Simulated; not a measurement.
Defect: interstitial O in LiTaO3 (R3c), charge state -2. The step: a concerted move, in which O travels most; the atom moves 1.16 Å along (-0.08, 0.09, 0.06) of the unit cell; the moving atom starts with neighbours Li at 1.94, Li at 2.24; O at 2.26, O at 2.27, O at 2.33; 2 Ta at 2.01 Å and ends with Li at 1.98, Li at 2.03; O at 2.26, O at 2.50; Ta at 2.00, Ta at 2.09 Å. DFT values are from the program (plane-wave PAW, 420 eV unless said) in a cell of 120 host sites, spin-restricted, static, with no finite-size correction. The charge state is imposed; whether it is stable for some Fermi level was not computed. Sites that were not tried may lie lower. For the PBE band: the saddle point's order was not checked.

```csv
Level,Forward barrier (eV),Cost of the band or of the saddle's single point
"PBE, the Γ point alone, band relaxed",0.66,around 90 core-minutes (rough)
"PBE, a 2×2×2 k-point mesh shifted by half a step along c, same geometries",0.67,roughly 13 core-minutes
```

The program is a quantum-chemistry and plane-wave code.
